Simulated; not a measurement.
# Worked example: self-consistent single point of Pt₃Ti (Pm-3m, 4 atoms in the cell) in the unnamed code

Computed with PBE, PAW files (plane waves; the unnamed code).

Input as run:

Unnamed-code input:
```yaml
crystal:
  lattice:
    - [3.939600, 0.000000, 0.000000]
    - [0.000000, 3.939600, 0.000000]
    - [0.000000, 0.000000, 3.939600]
  atoms:
    - { symbol: Ti, position_ang: [0.000000, 0.000000, 0.000000] }
    - { symbol: Pt, position_ang: [0.000000, 1.969800, 1.969800] }
    - { symbol: Pt, position_ang: [1.969800, 0.000000, 1.969800] }
    - { symbol: Pt, position_ang: [1.969800, 1.969800, 0.000000] }
basis:
  ecutwfc: 420.0 eV
kpoints:
  mp_grid:
    grid: [8, 8, 8]
hamiltonian:
  xc: pbe
  pseudopotentials:
    paw: { folder: ./paw }
    kind: paw
scf:
  occupations:
    method: gaussian
    width: 0.1 eV
output:
  forces: true
  eigenvalues: true
  stress: true
```

Output (repeated stretches shortened):

```
WARN dft: RAYON_NUM_THREADS=1 ignored (pool sized by the plan → 1); use --threads N
Pseudopotentials: kind: paw
Pseudopotential: Ti, paw, valence charge 12
Pseudopotential: Pt, paw, valence charge 18
Crystal: 4 atoms, lattice volume = 61.144 Å³
Basis set: ecut = 420 eV, 1213 PW (Γ), exchange–correlation on 54×54×54 points (8 copies of the dense FFT grid, shifted against one another)
Bands: 40, of which v1, the nominal top of the filled ones, is band 33 counted from 1 (32 counted from 0)
Symmetry: 48 space group operations
Space group: Pm-3m (ITA 221), of the structure as read, at distance tolerance 3.9e-5 Å
k-points: 35 of 512
Initial density: superposition of atomic densities (chi_scale 0.1, normalization cell, long waves kept (reshape's long-wave potential 0.00 eV rms))
Initial wavefunctions: pseudopotential atomic-orbital guess
Eigensolver: davidson
Functional: x = pbe(κ = 0.804, μ = 0.2195149727645171), c = pbe(β = 0.06672455060314922)
SCF iter   1: F=—  HF=-40088.814637 eV  |F-HF|=—  |Δ(HF+E_count)|=         —  Δρ=3.98e-1  dr2=1.86e2  ethr=3.10e-3  ⟨swp⟩=4.2  Hψ=4220  notcnv=0
all-band conjugate gradients solve this SCF's bands
preconditioner: auto → Kerker (q_TF=auto, 2.763 Å⁻¹)
SCF iter   2: F=—  HF=-40078.856761 eV  |F-HF|=—  |Δ(HF+E_count)|=    9.96e0  Δρ=1.48e-1  dr2=2.83e1  ethr=3.10e-3  ⟨swp⟩=2.5  Hψ=2655  notcnv=0  defer=53
SCF iter   3: F=—  HF=-40077.234825 eV  |F-HF|=—  |Δ(HF+E_count)|=    1.62e0  Δρ=2.07e-2  dr2=1.41e-1  ethr=3.10e-3  ⟨swp⟩=2.4  Hψ=2344  notcnv=0  defer=45
SCF iter   4: F=—  HF=-40077.226697 eV  |F-HF|=—  |Δ(HF+E_count)|=   8.13e-3  Δρ=6.40e-3  dr2=3.20e-2  ethr=2.14e-4  ⟨swp⟩=2.3  Hψ=2520  notcnv=0  defer=40
SCF iter   5: F=—  HF=-40077.222566 eV  |F-HF|=—  |Δ(HF+E_count)|=   4.13e-3  Δρ=2.09e-3  dr2=7.36e-3  ethr=4.85e-5  ⟨swp⟩=2.7  Hψ=2059  notcnv=0  defer=40
SCF iter   6: F=—  HF=-40077.221436 eV  |F-HF|=—  |Δ(HF+E_count)|=   1.13e-3  Δρ=6.46e-4  dr2=6.15e-4  ethr=1.11e-5  ⟨swp⟩=1.9  Hψ=1765  notcnv=0  defer=40
SCF iter   7: F=—  HF=-40077.221364 eV  |F-HF|=—  |Δ(HF+E_count)|=   7.19e-5  Δρ=1.74e-4  dr2=1.46e-5  ethr=9.31e-7  ⟨swp⟩=1.7  Hψ=1510  notcnv=0  defer=40
SCF iter   8: F=—  HF=-40077.221460 eV  |F-HF|=—  |Δ(HF+E_count)|=   9.62e-5  Δρ=4.31e-5  dr2=1.29e-6  ethr=2.21e-8  ⟨swp⟩=2.1  Hψ=1988  notcnv=0  defer=40
SCF iter   9: F=-40077.221460 eV  HF=-40077.221460 eV  |F-HF|=5.06e-8  |Δ(HF+E_count)|=   1.68e-7  Δρ=8.82e-6  dr2=6.99e-8  ethr=1.52e-10  ⟨swp⟩=7.2  Hψ=5274  notcnv=0
SCF 1 converged in 9 iterations: F = -40077.221460 eV  dr2 = 6.99e-8
SCF converged after 9 iterations
Free energy (F): -40077.221460 eV
Harris-Foulkes:  -40077.221460 eV  (|F-HF|=5.06e-8)
Internal energy: -40077.212596 eV  (E = F + TS)
E sigma→0 (E₀):  -40077.217028 eV
Entropy (-TS):   -0.008865 eV (-2.216 meV/atom)
Fermi energy:    21.686220 eV
--- Per-component energies (eV) ---
  E_band       = -580.857099
  E_kinetic    = 2070.054462
  E_local      = -5312.192054  (includes V_loc(G=0)·N_el)
  E_nonlocal   = 668.673764
  E_hartree    = 2040.049854
  E_xc         = -815.350084
  E_vxc        = -962.598341  (∫ρ·V_xc dr)
  E_paw        = -29492.382363  (= ΣΔE_a)
  E_vpaw       = -1124.886445  (= ΣTr[D̂ρ^β])
  E_aug_tail   = 0.003264  (compensation charges beyond the density's cutoff)
  E_ewald      = -9236.069437
  E_smearing   = -0.008865  (= −TS)
  E_closure    = -0.000000  (closes the sum)
  Σ components = -40077.221460   (vs F -40077.221460, Δ=0.00e0)
--- Forces (eV/Å), atoms counted from 1 ---
  atom   1  Ti    -0.00000000    -0.00000000     0.00000000
   [... zero for the other atoms too ...]
  max |Σ_I F_I| component: 1.08e-28 eV/Å
--- Stress (GPa, compression-positive) ---
        1.523591       0.000000      -0.000000
        0.000000       1.523591       0.000000
        0.000000       0.000000       1.523591
  P = ⅓ Tr σ = 1.5236 GPa (15.236 kbar)
  The stress holds the Pulay correction. Without it, at fixed plane waves, as pw.x and ABINIT print it: P = 1.4485 GPa
--- Band table (eV; the first three rows and the last of 35) ---
  k-point 0: bands = ["-77.3506", "-77.3197", "-77.3197", "-36.5331", "-31.6383", "-31.6383", "-31.6383", "-31.4706", "-31.4706", "-31.4706", "-31.3286", "-31.3286", "-31.3286", "-12.7530", "-12.7530", "-12.7530", "11.7354", "14.5513", "14.8967", [...]
  k-point 1: bands = ["-77.3496", "-77.3207", "-77.3196", "-36.5333", "-31.6317", "-31.6317", "-31.6272", "-31.4724", "-31.4724", "-31.4710", "-31.3402", "-31.3335", "-31.3335", "-12.7568", "-12.7536", "-12.7536", "11.9368", "14.6766", "14.9662", [...]
  k-point 2: bands = ["-77.3467", "-77.3236", "-77.3196", "-36.5339", "-31.6141", "-31.6141", "-31.5959", "-31.4782", "-31.4782", "-31.4721", "-31.3729", "-31.3455", "-31.3455", "-12.7660", "-12.7553", "-12.7553", "12.5132", "14.9950", "15.1416", [...]
  k-point 34: bands = ["-77.3299", "-77.3299", "-77.3299", "-36.5312", "-31.7092", "-31.6259", "-31.6259", "-31.6259", "-31.3658", "-31.3658", "-31.3658", "-31.3251", "-31.3251", "-12.7631", "-12.7631", "-12.7631", "14.4778", "14.4778", "14.4778", [...]
```

The run converged in 9 iterations.

The starting cell has typed, rounded lattice constants, without a prior relaxation at this level. Its lattice was rescaled by up to half a per cent. Spin-orbit coupling is off. Spin polarisation is off. The unnamed code's pressure includes its estimate of the finite-basis (Pulay) stress.
